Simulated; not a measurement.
Worked calculations on one periodic cell of amorphous Al$_{28}$O$_{43}$K$_{2}$: Al28O43K2, 73 atoms, volume 831.2 Å³, made by a melt-quench on the CHGNet potential and relaxed with DFT. O atoms were pushed apart under 1.9 Å during the dynamics, to hinder bonds among them. It is a model cell: composition and starting density were chosen by hand, and all elements were melted together. Cycles of charging were run to anneal it. All values below come from PBE, scalar-relativistic without spin-orbit coupling (plane waves to 420 eV, PAW). Sampling: a 2×2×2 Γ-centred mesh; Fermi-Dirac width 0.02 eV; no spin polarisation. Its volume was relaxed, its shape was free, and it stands at a mean pressure of 0.1 GPa with stress components up to 0.1 GPa; the relaxation ran on the zone centre alone. Its density went from a set 3.04 to 3.04 g/cm³. The cell is small and was quenched far faster than a real film, so it is one sample of the glass.

Four energies for an added electron at PBE on the zone centre alone (charged cells in a uniform background, spin-polarised): neutral at the neutral geometry -42622.425 eV; charged at the neutral geometry -42613.849 eV; charged and relaxed -42613.870 eV; neutral at the charged geometry -42622.400 eV.

Find the two relaxation energies and their sum, the reorganisation energy.

On charging: -42613.849 − (-42613.870) = 0.021 eV. On discharging: -42622.400 − (-42622.425) = 0.025 eV. The sum is 0.046 eV. The carrier's level spreads over 63 of the 73 atoms' worth, more than a fifth of the atoms or a third of the atoms of its main element (six at least), and the sum is small, so it counts as a band carrier, whose relaxation energy shrinks as the cell grows. PBE's self-interaction favours spread-out carriers, so a hybrid can localise more.

Four energies for a hole at PBE on the zone centre alone (charged cells in a uniform background, spin-polarised): neutral at the neutral geometry -42622.425 eV; charged at the neutral geometry -42627.359 eV; charged and relaxed -42627.489 eV; neutral at the charged geometry -42622.137 eV.

Find the two relaxation energies and their sum, the reorganisation energy.

On charging: -42627.359 − (-42627.489) = 0.130 eV. On discharging: -42622.137 − (-42622.425) = 0.288 eV. The sum is 0.418 eV. The carrier's level spreads over 8 of the 73 atoms' worth, so it counts as partly localised, most on one O atom with neighbours Al 1.78 Å, Al 1.85 Å, Al 1.91 Å (neutral geometry). The values are uncorrected: the image energy of a point charge in this cell, 2.84 × 14.40 / (2 × 9.4) = 2.2 eV before screening, is screened by electrons alone at the fixed geometry and by ions too after relaxing, and the carrier can be spread before it relaxes, so each term can be off by up to that value times 1/ε∞, some tenths of an eV. PBE's self-interaction favours spread-out carriers, so a hybrid can localise more.
